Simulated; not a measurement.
# Voigt–Reuss–Hill shear modulus of tetragonal perovskite PbTiO3 at several levels of theory

No measured value is used here.

```
level (code)     value (GPa)  cell (Å³/atom)
---------------  -----------  --------------
LDA            61.5           12.05
PBE             ___           14.10
PBEsol         41.2           12.71
r²SCAN         44.0           13.25
HSE06          44.7           13.59
```

Task: Complete the blanks.

Result: 
- PBE, value (GPa): 38.1

Density-functional levels without +SOC have no spin–orbit coupling. Each level is taken at its own relaxed cell. Cutoffs differ between the levels. The program's density-functional and Hartree–Fock values are scalar-relativistic unless marked +SOC, with PAW data made under PBE.
